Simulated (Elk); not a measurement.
## Several settings converged on Gd (P-3m1, 2 atoms in the cell)

```
CELL_PARAMETERS angstrom
      1.82045    -3.15310     0.00000
      1.82045     3.15310     0.00000
      0.00000     0.00000     5.79734
ATOMIC_POSITIONS crystal
  Gd 0.33333 0.66667 0.25862
  Gd 0.66667 0.33333 0.75000
```
Moments meant for the start (each program seeds them in its own way; μB, in the order of the atoms Gd Gd): 7.0 7.0.

Base method: PBE, all-electron FP-LAPW, Elk's shipped species files, default APW+lo basis in Elk.

Base settings: xctype = 20; spinpol = true; swidth = 0.00367493 Ha; ngridk = 5 5 3; reducebf = 0.5; nempty = 8 per atom; maxscl = 100; bfcmt = [[0.0, 0.0, -7.0], [0.0, 0.0, -7.0]].

Core times come from one kind of shared machine, to one figure; runs under 30 s give none.

**Shifted k-point meshes**

In this ladder: vkloff = 0.5 0.5 0.5.

Only quantities that move along the ladder and can be compared are tabulated.

| ngridk | free energy less the last step's (meV/atom) | net moment (μB/atom) | core time / last (rough) |
|---|---|---|---|
| 2 2 1 | 307.72 | 7.728 | – |
| 2 2 2 | 221.33 | 7.624 | – |
| 3 3 2 | -6.99 | 7.677 | – |
| 4 4 2 | 5.05 | 7.639 | – |
| 5 5 3 | 6.38 | 7.606 | 0.1 |
| 6 6 4 | 3.13 | 7.563 | 0.2 |
| 8 8 5 | -1.06 | 7.580 | 0.4 |
| 10 10 6 | 0.26 | 7.572 | 0.8 |
| 12 12 7 | 0.00 | 7.578 | 1 |

Coarsest ngridk that holds the free energy within 2 meV/atom of the last step, with all finer ones: 8 8 5, at about 0.4 of the last step's time; the step before is off by 3.1 meV/atom.

Coarsest ngridk that holds the net moment within 0.02 μB/atom of the last step, with all finer ones: 6 6 4, at about 0.2 of the last step's time; the step before is off by 0.028 μB/atom.

**The width of Fermi-Dirac smearing**

In this ladder: ngridk = 8 8 5.

Narrow widths need finer meshes than wide ones, so the last steps can hold mesh noise.

Only quantities that move along the ladder and can be compared are tabulated; pressure and forces are left out, as mesh noise rules them at narrow widths.

All runs are ferromagnetic. The moment shrinks steadily as the width grows, which is part of the smearing's own effect on the energies.

```csv
swidth,free energy less the last step's (meV/atom),energy extrapolated to zero width less the last step's (meV/atom),net moment (μB/atom)
0.0367493 Ha,-3759.13,805.96,5.211
0.0183747 Ha,-826.94,10.63,7.210
0.0110248 Ha,-284.03,27.89,7.368
0.00734986 Ha,-104.81,22.02,7.459
0.00367493 Ha,0.00,0.00,7.573
```

Widest swidth that holds the net moment within 0.05 μB/atom: not settled: the last two steps still differ by 0.11 μB/atom, over half the tolerance, so the ladder does not show it.

Widest swidth that holds the energy extrapolated to zero width within 2 meV/atom: not settled: the last two steps still differ by 22 meV/atom, over half the tolerance, so the ladder does not show it.

Widest swidth that holds the free energy within 5 meV/atom: not settled: the last two steps still differ by 100 meV/atom, over half the tolerance, so the ladder does not show it.

**The SCF threshold**

Moved along: epsengy.

The mesh stays at the base's, so the ladder's end is converged at best in this setting alone.

Only quantities that move along the ladder and can be compared are tabulated.

| epspot | free energy less the last step's (meV/atom) |
|---|---|
| 3.7e-05 Ha | -6.81 |
| 3.7e-06 Ha | 3.10 |
| 3.7e-07 Ha | -0.03 |
| 3.7e-08 Ha | 0.02 |
| 3.7e-09 Ha | 0.00 |

Coarsest epspot that holds the free energy within 2 meV/atom of the last step, with all finer ones: 3.7e-07 Ha; the step before is off by 3.1 meV/atom.

On the base run: the starting cell has typed, rounded lattice constants, without a prior relaxation at this level. Its lattice was rescaled by up to half a per cent. One atom was moved a little off its site on purpose. The magnetic order is the one reached from the typed start; others were not searched systematically. With U or open f shells several self-consistent states can exist. The f electrons are in the valence without U or exact exchange, which can misplace them near the Fermi level. Spin-orbit terms, which matter for f shells, are left out. Values depend on the basis (sphere radii, cutoffs, local orbitals), which need not be converged. Without a gap this mesh is coarse (it stands for a supercell whose shortest vector is 17 Å).

Left out of this page: 2 runs of the series outside the window shown, repeating another row's setting, or not comparable; 3 runs of the series failed or unconverged.
